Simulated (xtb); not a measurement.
xtb 6.7.1, GFN2-xTB: Sr(Cl)(OMe)(tmeda) (C[O][Sr]1([Cl])<-[N](C)(C)CC[N]->1(C)C), 31 atoms. The geometry is a generated start, not checked to be a minimum at this level.

```json
{
 "run_flags": "--grad",
 "method": "GFN2-xTB",
 "--acc": "1 (default)",
 "--etemp (K)": "300 (default)",
 "basis_functions": "79",
 "valence_electrons": "72"
}
```

One run each on 1 thread. Values of broydamp tried: 0.02, 0.05, 0.1, 0.2, 0.4 (default), 0.6, 0.8, 1.

Question: How does the count of SCC iterations change with broydamp, and where is it least?

Answer: Fewest SCC iterations: 0.2 with 17. The count rises to 29 at 0.02. All converge to one solution.

| broydamp | SCC iterations | end |
|---|---|---|
| 0.02 | 29 | same solution |
| 0.05 | 26 | same solution |
| 0.1 | 20 | same solution |
| 0.2 | 17 | same solution |
| 0.4 (default) | 19 | same solution |
| 0.6 | 21 | same solution |
| 0.8 | 27 | same solution |
| 1 | 29 | same solution |
